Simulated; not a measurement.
A 145-atom cell of C interstitial started as a split pair with C in 6H silicon carbide, charge +2, off equilibrium (a step of a relaxation). Calculation: PBE, PAW (plane waves to 420 eV). 2×2×1 shifted k-points, no spin polarisation. The relaxation began from the geometry relaxed at this charge on fewer k-points. Other starts of this defect can end lower.

```
145
Lattice="9.285 0.000 0.000 0.000 10.721 0.000 0.000 0.000 15.186" Properties=species:S:1:pos:R:3 pbc="T T T"
Si    -0.001    -0.002     7.579
Si     0.060    -0.287    15.313
Si     0.005     1.784     2.535
Si    -0.058     1.815    12.338
Si     0.000     3.577     5.061
Si    -0.004     3.600    10.054
Si     1.550     0.891     5.063
Si     1.548     0.889    10.088
Si     1.548     2.682     7.578
Si     1.806     2.768    15.316
Si     1.556     4.495     2.569
Si     1.557     4.468    12.636
C      0.007    -0.041     1.964
C     -0.005    -0.001     9.487
C     -0.001     1.786     4.420
C     -0.001     3.575     6.953
C     -0.008     3.627    11.967
C      1.545     0.893     6.955
C      1.527     0.898    12.020
C      1.582     2.693     1.967
C      1.545     2.684     9.486
C      1.551     4.471     4.446
C      1.548     4.450    14.553
Si    -0.001     5.370     7.574
Si     0.001     5.358    15.203
Si     0.004     7.145     2.543
Si     0.000     7.141    12.646
Si     0.003     8.928     5.069
Si    -0.002     8.930    10.112
Si     1.552     6.261     5.069
Si     1.548     6.256    10.115
Si     1.549     8.042     7.593
Si     1.576     7.981    15.194
Si     1.579     9.802     2.571
Si     1.542     9.811    12.638
C      0.004     5.354     1.911
C     -0.003     5.382     9.477
C      0.002     7.144     4.433
C      0.007     7.135    14.552
C      0.001     8.931     6.960
C      0.000     8.931    12.019
C      1.550     6.257     6.959
C      1.547     6.253    12.024
C      1.556     8.027     1.907
C      1.547     8.044     9.498
C      1.555     9.819     4.448
C      1.602     9.763    14.545
Si     3.094    -0.001     7.583
Si     3.128    -0.022    15.203
Si     3.126     1.770     2.574
Si     3.090     1.796    12.634
Si     3.100     3.577     5.069
Si     3.094     3.577    10.110
Si     4.648     0.889     5.070
Si     4.632     0.894    10.107
Si     4.642     2.682     7.587
Si     4.648     2.683    15.194
Si     4.646     4.468     2.544
Si     4.639     4.472    12.643
C      3.100    -0.005     1.915
C      3.090    -0.001     9.490
C      3.103     1.783     4.449
C      3.149     1.769    14.542
C      3.096     3.574     6.960
C      3.093     3.576    12.017
C      4.641     0.893     6.958
C      4.622     0.890    12.012
C      4.651     2.674     1.908
C      4.639     2.682     9.492
C      4.644     4.464     4.432
C      4.644     4.466    14.549
Si     3.095     5.363     7.590
Si     3.110     5.367    15.191
Si     3.106     7.145     2.544
Si     3.097     7.145    12.642
Si     3.104     8.929     5.073
Si     3.095     8.931    10.117
Si     4.644     6.253     5.066
Si     4.641     6.253    10.116
Si     4.642     8.039     7.593
Si     4.646     8.045    15.192
Si     4.650     9.819     2.546
Si     4.641     9.826    12.646
C      3.101     5.357     1.906
C      3.093     5.363     9.496
C      3.100     7.145     4.434
C      3.114     7.132    14.544
C      3.097     8.931     6.964
C      3.094     8.939    12.021
C      4.642     6.252     6.960
C      4.642     6.257    12.019
C      4.647     8.039     1.905
C      4.640     8.041     9.498
C      4.646     9.824     4.436
C      4.662     9.828    14.550
Si     6.183    -0.004     7.576
Si     6.200    -0.012    15.204
Si     6.189     1.776     2.550
Si     6.157     1.790    12.621
Si     6.189     3.575     5.062
Si     6.184     3.577    10.107
Si     7.738     0.891     5.063
Si     7.712     0.881    10.055
Si     7.733     2.683     7.574
Si     7.485     2.832    15.223
Si     7.738     4.480     2.546
Si     7.715     4.494    12.623
C      6.199    -0.006     1.913
C      6.170    -0.006     9.477
C      6.194     1.785     4.434
C      6.144     1.771    14.534
C      6.188     3.574     6.955
C      6.185     3.577    12.015
C      7.736     0.891     6.955
C      7.686     0.870    11.963
C      7.736     2.682     1.884
C      7.732     2.683     9.480
C      7.737     4.464     4.430
C      7.708     4.536    14.534
Si     6.189     5.362     7.586
Si     6.160     5.406    15.193
Si     6.188     7.146     2.543
Si     6.184     7.154    12.640
Si     6.187     8.927     5.070
Si     6.185     8.932    10.114
Si     7.737     6.256     5.061
Si     7.732     6.262    10.108
Si     7.736     8.042     7.588
Si     7.736     8.015    15.191
Si     7.720     9.803     2.569
Si     7.742     9.812    12.635
C      6.189     5.361     1.903
C      6.189     5.364     9.492
C      6.190     7.143     4.432
C      6.185     7.168    14.542
C      6.188     8.929     6.960
C      6.189     8.942    12.021
C      7.735     6.255     6.953
C      7.732     6.269    12.012
C      7.740     8.031     1.905
C      7.734     8.047     9.492
C      7.736     9.819     4.447
C      7.761     9.829    14.551
C      0.467     1.518    14.902
C     -0.449     2.039    14.187
```

Q: Which atoms (counted from 1) feel the largest forces, and how much energy is released by the end of this relaxation?

A: 
```json
[
 {"atom": "C144", "Fx": "-0.07", "Fy": "-0.20", "Fz": "0.12", "size (eV/Å)": "0.25"},
 {"atom": "C145", "Fx": "0.06", "Fy": "0.05", "Fz": "-0.21", "size (eV/Å)": "0.23"}
]
```
Relaxation lowers the energy by 0.012 eV.
